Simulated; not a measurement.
**CO on the 1x1 (111) surface of ScAl3 (cut with top plane 3 Al + Sc), one in a 1x1 cell, started at the site 'hollow Al-Al-Sc over Al at depth 4.9 Å'**

Host crystal: ScAl3, a metal or without a clear band gap (PBE).

All values below come from PBE (plane waves to 420 eV, PAW).

Model: 18-atom slab, 7.4 Å thick at the start under the adsorbate (thin: gaps and levels are the slab's own), 6x6x1 mesh, Fermi-Dirac 0.1 eV, dipole correction, 8 atoms held, the rest relaxed; start symmetry kept, larger cells not searched; no spin, no spin-orbit, no U, no dispersion correction. At the end it is bonded to Sc. In PBE it is, or lies within 0.03 eV of, the lowest of the starts that converged.

* **adsorption energy against CO(g)**: -1.06 eV
* **work function of the top face**: 5.03 eV
* **change of the work function**: 0.79 eV
* **change of the step from the bottom to the top vacuum level, against the clean slab**: 0.76 eV
* **energy released by relaxation**: 1.05 eV
* **height of the binding atom over the mean of the host atoms within 0.3 Å of the top one**: 2.112 Å
* **nearest host atoms of the binding atom**: Sc at 2.24 Å, Al at 3.56 Å, Al at 3.56 Å
* **largest move of a host atom**: 0.01 Å
* **caution**: the clean host was not checked against rearrangement in a larger or rattled cell
* **note**: in the relaxation the adsorbate left its starting site by 1.7 Å
* **cost**: around 6 core-minutes (rough)

A negative adsorption energy means that the adsorbate is more stable on the surface than in its reference.
